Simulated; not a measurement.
## Li2S, response to strain

Take Li$_{2}$S in the anti-fluorite structure (space group Fm-3m, No. 225) as the base.

```xyz
3
Lattice="0.0000 2.8528 2.8528 2.8528 0.0000 2.8528 2.8528 2.8528 0.0000" Properties=species:S:1:pos:R:3 pbc="T T T"
Li     1.4264     1.4264     1.4264
Li     4.2792     4.2792     4.2792
S      0.0000     0.0000     0.0000
```

Cartesian axes are those of the cell as printed.

Strains are applied to the cell and any free atomic positions relax; under biaxial strain the out-of-plane vector relaxes too.

Computed with PBE/PAW, without spin-orbit coupling.

| biaxial strain, plane normal [111], relaxed out of plane (%) | out-of-plane strain (%) |
|---|---|
| -2.5 | 1.12 |
| -2.08 | ? |
| -1.67 | 0.74 |
| -1.25 | 0.55 |
| -0.83 | 0.36 |
| -0.42 | 0.19 |
| 0 | 0.00 |

**Question.** Fit ε⊥ = −νε + γε² (strains in %) to the rows shown and predict the withheld row.

**Answer.** Least squares on the printed values gives ν = 0.43 (the biaxial Poisson response) and γ = 0.006 (largest residual 0.01 %); this predicts 0.93 %, and the run gives 0.93 %, in agreement.

Whether these cells are dynamically stable was not tested.
